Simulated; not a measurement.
The reference is CdSe in the zinc blende structure (space group F-43m, No. 216; a = 6.082 Å). Axes: x, y, z lie along the cube axes.

Level of theory: PBEsol, PAW, 420 eV (spin-orbit coupling left out).

Before the change:

```
Property                                     Value
-----------------------------  -------------------
Valence-band top at Γ          0.00, 0.00, 0.00 eV
Band gap                                   0.48 eV
Shortest interatomic distance              2.633 Å
Pressure                                  0.00 GPa
```

The change: tensile biaxial strain of 2.50 % in the plane normal to [001], as in epitaxy on a mismatched substrate; the out-of-plane cell vector and the atoms relax.

Problem. How does this affect the energy relative to the base?

Solution. The energy goes up by 4.5 meV/atom.

Problem. Estimate the effect on the valence-band top at Γ.

Solution. The valence-band top at Γ (three highest levels, from the VBM) goes from 0.00, 0.00, 0.00 eV to 0.00, -0.18, -0.18 eV.

Problem. Predict the new band gap.

Solution. The band gap decreases by 0.145 eV to 0.34 eV.

Problem. Estimate the effect on the shortest interatomic distance.

Solution. The shortest interatomic distance grows by 0.0123 Å, from 2.633 Å to 2.646 Å.

Problem. Predict the new pressure.

Solution. The pressure (mean of the normal stresses, compression positive) goes from zero to -0.66 GPa.

No phonon test of stability was made.
